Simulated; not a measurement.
# KNbO3, pressure series

The reference is KNbO₃ in the cubic perovskite structure (space group Pm-3m, No. 221; a = 3.996 Å).

Cell and atoms are relaxed at each pressure.

The values are results of plane-wave PAW DFT at the r2SCAN level (unnamed code 500 eV), spin-orbit coupling left out, not measurements.

Two rows of this table had their results exchanged by mistake.

```
pressure           volume per atom (Å³)  shortest distance (Å)  band gap
-----------------  --------------------  ---------------------  --------
pressure −2 GPa                   12.90                  2.005   1.92 eV
pressure −1 GPa                   12.83                  2.002   1.94 eV
pressure 0.9 GPa                  12.71                  1.995   1.96 eV
pressure 2.1 GPa                  12.63                  1.991   1.97 eV
pressure 4.5 GPa                  12.49                  1.984   2.00 eV
pressure 9 GPa                    12.24                  1.970   2.05 eV
pressure 15 GPa                   11.34                  1.921   2.22 eV
pressure 22.5 GPa                 11.62                  1.937   2.17 eV
pressure 30 GPa                   11.94                  1.954   2.10 eV
```

Problem. Which two?

Solution. The rows for pressure 15 GPa and pressure 30 GPa: the volume has to fall steadily with pressure, so 11.94 Å³ belongs to pressure 15 GPa and 11.34 Å³ to pressure 30 GPa.

Load acts through the strain it causes; cell and atoms are relaxed under it. Stability against distortions was not tested. Competing high-pressure phases were not computed. Many cubic perovskites are stable only at high temperature; tilts and polar distortions were not tested. This is not the structure that KNbO3 has at room temperature and ambient pressure.
